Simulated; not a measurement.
The (10-10) face of hexagonal Sc3Al (Ni3Sn type) can be cut between different planes. Symmetric, stoichiometric slabs relaxed in the 1x1 cell (31.8 Å²): top plane 2 Sc, 0.88 Å over the next in the ideal cut; top plane Al + Sc, with the Sc 0.06 Å further out than the Al and the next plane 0.88 Å below the Al in the ideal cut.

Level of theory: PBE (plane waves to 420 eV, PAW).

### Question
Order them by surface energy (lowest first) at the level PBE.

### Answer
the cut with Al + Sc on top (1.27 J/m²), the cut with 2 Sc on top (1.32 J/m²)
